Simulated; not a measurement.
A periodic model of amorphous Hf$_{18}$O$_{38}$Ge: The frame is taken from the quench, at a set temperature of 300 K (mean kinetic temperature of the stretch 331 K), run with the CHGNet potential and a short-range wall. O atoms were pushed apart under 1.9 Å during the dynamics, to hinder bonds among them. The volume is set by the preparation, not predicted. It is a model cell: composition and starting density were chosen by hand, and all elements were melted together. The stretch lasted under a few ps.

```
CELL_PARAMETERS angstrom
      9.05081     0.00000     0.00000
      0.00000     9.05081     0.00000
      0.00000     0.00000     9.05081
ATOMIC_POSITIONS crystal
  Hf 0.52151 0.91512 0.26017
  Hf 0.74772 0.57640 0.38470
  Hf 0.44102 0.28125 0.82744
  Hf 0.14480 0.78443 0.06667
  Hf 0.82659 0.66436 0.76499
  Hf 0.61177 0.21466 0.42307
  Hf 0.23369 0.06960 0.36152
  Hf 0.53334 0.61567 0.07437
  Hf 0.64027 0.91583 0.91633
  Hf 0.88699 0.07758 0.17899
  Hf 0.73237 0.34340 0.01357
  Hf 0.44011 0.65774 0.54874
  Hf 0.19503 0.55654 0.79531
  Hf 0.94230 0.34053 0.63043
  Hf 0.10369 0.17283 0.89791
  Hf 0.87772 0.97173 0.54102
  Hf 0.08451 0.63018 0.45164
  Hf 0.24600 0.43995 0.19638
  O  0.42551 0.86671 0.47696
  O  0.04114 0.98805 0.02834
  O  0.89899 0.76643 0.44455
  O  0.73257 0.52142 0.15541
  O  0.80618 0.19682 0.52050
  O  0.08930 0.64257 0.21648
  O  0.43813 0.12600 0.29780
  O  0.79287 0.89186 0.73647
  O  0.66789 0.65674 0.58970
  O  0.55641 0.44735 0.92368
  O  0.68991 0.98098 0.40339
  O  0.80804 0.41855 0.79243
  O  0.45478 0.43387 0.18741
  O  0.23293 0.70345 0.63415
  O  0.94807 0.46580 0.41117
  O  0.95889 0.12302 0.72841
  O  0.73112 0.22736 0.21692
  O  0.26115 0.32592 0.97961
  O  0.30593 0.08527 0.83385
  O  0.13756 0.33145 0.72476
  O  0.15968 0.25726 0.28004
  O  0.68335 0.69805 0.92804
  O  0.28723 0.61775 0.01022
  O  0.00187 0.01884 0.35206
  O  0.00764 0.56865 0.66117
  O  0.27981 0.54522 0.39403
  O  0.60679 0.42278 0.45337
  O  0.94486 0.26148 0.04490
  O  0.01748 0.68837 0.90211
  O  0.48336 0.16684 0.62161
  O  0.19210 0.02590 0.57370
  O  0.61822 0.16254 0.92012
  O  0.55645 0.69129 0.30281
  O  0.47182 0.84784 0.04671
  O  0.38522 0.48422 0.70256
  O  0.26336 0.89456 0.22622
  O  0.47418 0.85158 0.75368
  O  0.72505 0.94332 0.11836
  Ge 0.36681 0.98704 0.65887
```

All values below come from PBE, scalar-relativistic without spin-orbit coupling (plane waves to 420 eV, PAW). Sampling: the zone centre alone; Fermi-Dirac width 0.02 eV; no spin polarisation.

**Question.** What static pressure (without the ions' kinetic part) does the frame have on this sampling and cutoff?

**Answer.** 4.20 GPa

**Question.** List the forces that the calculation returns.

**Answer.** 
```
atom     Fx     Fy     Fz
----  -----  -----  -----
Hf1    0.07  -0.45   0.77
Hf2   -0.81   0.36  -1.22
Hf3   -0.62   0.38  -0.53
Hf4    0.12  -0.07   0.73
Hf5   -0.42  -0.29  -0.17
Hf6   -0.55  -0.83  -0.43
Hf7   -1.42  -0.36  -0.75
Hf8   -1.08  -0.96   1.04
Hf9   -1.30   1.81  -2.16
Hf10   0.56   0.62  -0.03
Hf11   0.84  -0.27   0.67
Hf12   0.70  -1.68  -0.50
Hf13   0.17  -1.17   0.47
Hf14  -1.78  -1.11   0.38
Hf15  -0.69  -0.67  -0.58
Hf16  -1.21   1.99   0.20
Hf17   0.71   1.77  -0.27
Hf18  -0.23   0.01  -1.07
O19   -0.81   1.63  -0.11
O20    0.08   0.03  -0.12
O21    0.40  -0.90   0.38
O22    0.44   0.29   0.14
O23    0.82   0.05   0.11
O24   -0.77  -0.33   0.23
O25    1.00  -0.34   0.22
O26    0.14  -1.09   0.54
O27    0.45  -0.31   0.44
O28   -0.52  -0.22  -0.06
O29    0.55   0.15   0.33
O30    0.65   0.23   0.12
O31   -0.17   0.06  -0.16
O32   -0.39   0.90  -0.32
O33   -0.88  -1.05   0.88
O34    0.55   0.50   0.14
O35   -0.91   0.42   0.33
O36   -0.08   0.13  -0.71
O37    0.16  -0.25   0.27
O38    0.78   1.12   0.74
O39    0.23  -0.02   0.17
O40    1.09   0.02  -0.40
O41    0.66   0.10  -0.89
O42    0.41  -0.03   0.39
O43   -0.68  -0.61  -0.87
O44    1.06   0.32   1.32
O45    0.21   1.37   0.13
O46    0.46  -0.38  -1.04
O47    0.20   0.29   0.10
O48   -0.53  -0.61  -0.08
O49    0.26  -0.33  -0.09
O50   -0.28  -0.31  -0.22
O51    0.16   0.50  -0.12
O52    0.19  -0.54   0.52
O53    0.65  -0.33   0.40
O54    0.38   0.51   0.56
O55   -0.07   0.14  -0.24
O56    0.13  -0.51   0.26
Ge57   0.95   0.34   0.14
```
(forces in eV/Å)
